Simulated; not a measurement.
# SiO₂ (Fd-3m, No. 227, 6 atoms in the cell; start mp-8352; another space group than a measured phase of this formula)

Calculation: PBEsol (PAW).

Run with plane-wave cutoff 500 eV, 10×10×10 k mesh, Fermi–Dirac smearing 0.05 eV, scalar-relativistic PAW data made under PBE.

Cell (relaxed at this level):

```
O2Si
1.0
    0.00000     3.71490     3.71490
    3.71490     0.00000     3.71490
    3.71490     3.71490     0.00000
Si O
2 4
Direct
  0.25000   0.25000   0.25000
  0.00000   0.00000   0.00000
  0.12500   0.12500   0.62500
  0.12500   0.62500   0.12500
  0.12500   0.12500   0.12500
  0.62500   0.12500   0.12500
```

```yaml
band_gap: 5.49 eV (on the SCF k mesh)
```

Note: the relaxation could not lower the start's symmetry, so the cell can be a saddle point above a distorted one.

A start named mp-… is a Materials Project structure, which need not be a measured phase.
